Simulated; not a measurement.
Model: C(100) 2x1 dimer surface, 2 rows of 3 dimers, 6 layers, bottom layer H-capped and fixed, every top atom capped by H; cell 10.1 x 7.5 Å; about 4 Å thick over the host's atoms, 24 atoms held. Calculation: PBE-D3(BJ) (plane waves to 420 eV, PAW). k mesh 1 x 2 x 1. The slab states were run without spin polarisation. Results hold for this slab, coverage and mesh. All energies are electronic energies at 0 K, without vibrations. Each state was relaxed from one prepared geometry.

End state of this step: AlH3 exchanges a ligand with a surface C-H group and H2 forms. Atoms near the product:

```
atom    x (Å)  y (Å)  z (Å)
------  -----  -----  -----
H(62)   8.161  0.624  7.369
H(63)   5.669  0.603  7.359
C(64)   6.066  3.144  6.403
C(65)   7.743  3.144  6.365
H(78)   8.208  3.144  7.361
H(79)   7.093  3.404  9.535
H(94)   8.161  5.664  7.369
H(95)   5.670  5.686  7.360
Al(a0)  5.187  3.143  8.198
H(a1)   6.935  2.665  9.628
H(a2)   4.755  1.799  8.955
H(a3)   4.798  4.487  8.974
```

Question: What energy does it take to move H2 into the gas, one a cell, with the surface relaxed behind it, and what are its closest contacts before it leaves?

Answer: 0.13 eV. Its closest contacts to the rest of the cell: H(a1)...Al(a0) 2.31 Å, H(79)...Al(a0) 2.34 Å, H(a1)...H(a2) 2.44 Å.

Here AlH3 is the monomer.
